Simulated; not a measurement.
Short convergence ladders for YFe2 (R3m, 6 atoms in the cell)

```
YFe2
1.0
    0.00000     3.68561     3.68561
    3.68561     0.00000     3.68561
    3.68561     3.68561     0.00000
Y Fe
2 4
Direct
  0.25392   0.25392   0.25392
  0.00000   0.00000   0.00000
  0.62500   0.62500   0.62500
  0.12500   0.62500   0.62500
  0.62500   0.62500   0.12500
  0.62500   0.12500   0.62500
```
Moments meant for the start (each program seeds them in its own way; μB, in the order of the atoms Y Y Fe Fe Fe Fe): 1.0 1.0 4.0 4.0 4.0 4.0.

Base method: PBEsol, default PAW files made with PBE (plane waves).

Base settings: basis.ecutwfc = 420 eV; kpoints.mp_grid.grid = 4 4 4; hamiltonian.xc = pbesol; hamiltonian.pseudopotentials = {kind: paw} (the program's default PAW files); magnetization.spin_polarized = true; scf.occupations.method = gaussian; scf.occupations.width = 0.1 eV.

The count of work is k-points × plane waves × bands × iterations; it is no time. Core times come from one kind of shared machine, to one figure; runs under 30 s give none.

**The k-point mesh at a smearing width of 0.02 eV**

In this ladder: scf.occupations.width = 0.02 eV.

Only quantities that move along the ladder and can be compared are tabulated.

```tsv
kpoints.mp_grid.grid	free energy less the last step's (meV/atom)	pressure (GPa)	largest difference of a force vector from the last step's (eV/Å)	net moment (μB/atom)	count of work / last	core time / last (rough)
3 3 3	-21.13	-9.75	0.021	1.099	0.023	–
5 5 5	-0.68	-8.74	0.009	1.205	0.082	0.1
7 7 7	0.42	-9.09	0.006	1.146	0.22	0.2
10 10 10	0.17	-9.02	0.003	1.162	0.47	0.6
13 13 13	0.00	-9.21	0.000	1.141	1.0	1
```

Coarsest kpoints.mp_grid.grid that holds the net moment within 0.05 μB/atom of the last step, with all finer ones: 7 7 7, at 0.22 of the last step's count of work and about 0.2 of the last step's time; the step before is off by 0.064 μB/atom.

**The width of Fermi-Dirac smearing**

In this ladder: kpoints.mp_grid.grid = 7 7 7; scf.occupations.method = fermi_dirac.

Narrow widths need finer meshes than wide ones, so the last steps can hold mesh noise.

Only quantities that move along the ladder and can be compared are tabulated; pressure and forces are left out, as mesh noise rules them at narrow widths.

The magnetic state is not the same in all runs (site moments differ, or a search went on to a lower state), so steps between rows are not convergence errors alone.

| scf.occupations.width | free energy less the last step's (meV/atom) | energy extrapolated to zero width less the last step's (meV/atom) | net moment (μB/atom) |
|---|---|---|---|
| 1 eV | -2318.38 | -150.84 | 0.000 |
| 0.5 eV | -522.63 | 82.31 | 0.727 |
| 0.3 eV | -151.99 | 17.79 | 1.119 |
| 0.1 eV | 0.00 | 0.00 | 1.152 |

Widest scf.occupations.width that holds the energy extrapolated to zero width within 2 meV/atom: not settled: the last two steps still differ by 18 meV/atom, over half the tolerance, so the ladder does not show it.

Widest scf.occupations.width that holds the net moment within 0.05 μB/atom: not settled: the last two steps still differ by 0.033 μB/atom, over half the tolerance, so the ladder does not show it.

Widest scf.occupations.width that holds the free energy within 5 meV/atom: not settled: the last two steps still differ by 150 meV/atom, over half the tolerance, so the ladder does not show it.

On the base run: the starting cell comes from a database of computed structures (which also holds hypothetical and non-ambient phases and stackings), without a prior relaxation at this level. Its lattice was rescaled by up to half a per cent. One atom was moved a little off its site on purpose. The magnetic order is the one reached from the typed start; others were not searched systematically. The program warned that a starting moment was not kept. In the base run, with a pressure of about -10 GPa the cell is away from its equilibrium volume at this level. The program's pressure includes its estimate of the finite-basis (Pulay) stress.

Left out of this page: 2 runs of the series outside the window shown, repeating another row's setting, or not comparable.

Keys are those of the program.
